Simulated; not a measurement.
```yaml
crystal:
  lattice:
    - [21.00000, 0.00000, 0.00000]
    - [0.00000, 20.00000, 0.00000]
    - [0.00000, 0.00000, 2.70817]
  atoms:
    - { symbol: Re, position: [0.27879, 0.50000, 0.00000] }
    - { symbol: Re, position: [0.34470, 0.39148, 0.00000] }
    - { symbol: Re, position: [0.34470, 0.60852, 0.00000] }
    - { symbol: Re, position: [0.38911, 0.28409, 0.50000] }
    - { symbol: Re, position: [0.38796, 0.50000, 0.50000] }
    - { symbol: Re, position: [0.38911, 0.71591, 0.50000] }
    - { symbol: Re, position: [0.45868, 0.38671, 0.50000] }
    - { symbol: Re, position: [0.45868, 0.61329, 0.50000] }
    - { symbol: Re, position: [0.50185, 0.28178, 0.00000] }
    - { symbol: Re, position: [0.50012, 0.50000, 0.00000] }
    - { symbol: Re, position: [0.50185, 0.71822, 0.00000] }
    - { symbol: Re, position: [0.57375, 0.38958, 0.00000] }
    - { symbol: Re, position: [0.57375, 0.61042, 0.00000] }
    - { symbol: Re, position: [0.61529, 0.28568, 0.50000] }
    - { symbol: Re, position: [0.61782, 0.50000, 0.50000] }
    - { symbol: Re, position: [0.61529, 0.71432, 0.50000] }
    - { symbol: Re, position: [0.68741, 0.39047, 0.50000] }
    - { symbol: Re, position: [0.68741, 0.60953, 0.50000] }
    - { symbol: Re, position: [0.72605, 0.50000, 0.00000] }
```

Calculation: PBE (plane waves to 420 eV, PAW). Mesh 1×1×22. No spin polarisation, so a magnetic state wasn't tested. One-dimensional cell, images about 11 Å apart. A model structure. Only distortions within the start's symmetry and period were free. Values not marked SOC lack spin–orbit coupling.

Task: Say what this body is, and give its properties.

Result: Bare Re wire along [11-20], 19 atoms a period. An idealised model, cut from the bulk lattice.
- largest distance between nuclei across the axis = 9.83 Å
- energy over the bulk Re = +1081 meV/atom
- PBE gap = none (under 0.01 eV)
